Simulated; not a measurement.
A structure of hcp Y (0 0 1) on germanium (1 1 1) (film strained to the substrate, started from cuts of the bulks and a machine-learned relaxation; slabs Ge24 and Y16, which can lie off the formulas) off equilibrium:

```yaml
crystal:
  lattice:
    - [7.05453, 0.00000, 0.18503]
    - [3.52726, 6.10940, 0.14017]
    - [-3.64894, -2.65866, 23.49733]
  atoms:
    - { symbol: Ge, position: [0.03782, 0.13934, 0.06699] }
    - { symbol: Ge, position: [0.75012, 0.68862, 0.94973] }
    - { symbol: Ge, position: [0.27655, 0.69169, 0.94952] }
    - { symbol: Ge, position: [0.98668, 0.47672, 0.14086] }
    - { symbol: Ge, position: [0.62734, 0.14823, 0.07527] }
    - { symbol: Ge, position: [0.31005, 0.81568, 0.14148] }
    - { symbol: Ge, position: [0.38182, 0.14068, 0.15657] }
    - { symbol: Ge, position: [0.92927, 0.87890, 0.16660] }
    - { symbol: Ge, position: [0.65469, 0.44355, 0.16618] }
    - { symbol: Ge, position: [0.35875, 0.18894, 0.26560] }
    - { symbol: Ge, position: [0.02717, 0.86163, 0.27039] }
    - { symbol: Ge, position: [0.69755, 0.52078, 0.27067] }
    - { symbol: Ge, position: [0.69847, 0.87497, 0.30243] }
    - { symbol: Ge, position: [0.36897, 0.53291, 0.30219] }
    - { symbol: Ge, position: [0.03787, 0.20555, 0.30723] }
    - { symbol: Ge, position: [0.74053, 0.95842, 0.40703] }
    - { symbol: Ge, position: [0.45935, 0.52093, 0.40655] }
    - { symbol: Ge, position: [0.01487, 0.25106, 0.41579] }
    - { symbol: Ge, position: [0.07992, 0.58422, 0.43236] }
    - { symbol: Ge, position: [0.76255, 0.25695, 0.49789] }
    - { symbol: Ge, position: [0.41086, 0.91903, 0.43111] }
    - { symbol: Ge, position: [0.11061, 0.71804, 0.62357] }
    - { symbol: Ge, position: [0.63400, 0.72144, 0.62344] }
    - { symbol: Ge, position: [0.34683, 0.26260, 0.50604] }
    - { symbol: Y, position: [0.77578, 0.83055, 0.52509] }
    - { symbol: Y, position: [0.32032, 0.74156, 0.52349] }
    - { symbol: Y, position: [0.05552, 0.31981, 0.59104] }
    - { symbol: Y, position: [0.56572, 0.33082, 0.61189] }
    - { symbol: Y, position: [0.28162, 0.96275, 0.70184] }
    - { symbol: Y, position: [0.78447, 0.96406, 0.71082] }
    - { symbol: Y, position: [0.27915, 0.47938, 0.73334] }
    - { symbol: Y, position: [0.79656, 0.47959, 0.73458] }
    - { symbol: Y, position: [0.10683, 0.93058, 0.84007] }
    - { symbol: Y, position: [0.58905, 0.93118, 0.83839] }
    - { symbol: Y, position: [0.10404, 0.44729, 0.87152] }
    - { symbol: Y, position: [0.60159, 0.44594, 0.86194] }
    - { symbol: Y, position: [0.33002, 0.08930, 0.98293] }
    - { symbol: Y, position: [0.81804, 0.07972, 0.96072] }
    - { symbol: Y, position: [0.61237, 0.57763, 0.04860] }
    - { symbol: Y, position: [0.06656, 0.66767, 0.04900] }
```

All values below come from PBE (plane waves to 420 eV, PAW). Scalar-relativistic, without spin–orbit coupling; the runs are not spin-polarised. Its k-point mesh 4×4×1, Fermi–Dirac width 0.05 eV.

Task: What forces act on the atoms (eV/Å, in the order given), and what is the pressure?

Result: 
```csv
atom,Fx,Fy,Fz
Ge1,0.057,0.041,-0.180
Ge2,-0.058,-0.120,-0.025
Ge3,0.094,-0.044,0.022
Ge4,-0.324,-0.280,-0.042
Ge5,0.253,0.011,0.366
Ge6,-0.418,0.121,-0.327
Ge7,-0.262,0.190,0.111
Ge8,0.339,0.147,-0.098
Ge9,0.446,-0.082,-0.206
Ge10,0.042,0.040,0.043
Ge11,-0.097,0.053,0.086
Ge12,-0.173,-0.168,0.162
Ge13,0.191,0.144,-0.138
Ge14,0.088,-0.048,-0.036
Ge15,-0.042,-0.038,-0.098
Ge16,-0.454,0.084,0.164
Ge17,-0.351,-0.159,0.063
Ge18,0.294,-0.084,-0.029
Ge19,0.375,-0.250,0.274
Ge20,-0.250,0.030,-0.381
Ge21,0.366,0.289,0.078
Ge22,-0.088,0.023,-0.004
Ge23,0.067,0.123,0.015
Ge24,-0.081,-0.052,0.137
Y25,0.125,0.078,-0.278
Y26,-0.069,-0.231,-0.248
Y27,-0.086,0.004,0.553
Y28,-0.106,-0.210,0.129
Y29,0.004,-0.158,0.091
Y30,0.003,0.192,0.214
Y31,0.229,0.112,0.066
Y32,-0.208,0.141,-0.026
Y33,-0.232,-0.117,-0.079
Y34,0.203,-0.151,0.033
Y35,-0.001,0.155,-0.068
Y36,-0.001,-0.197,-0.225
Y37,0.036,0.027,-0.531
Y38,0.109,0.195,-0.126
Y39,-0.113,-0.070,0.256
Y40,0.093,0.259,0.281
```

Pressure: 0.48 GPa.
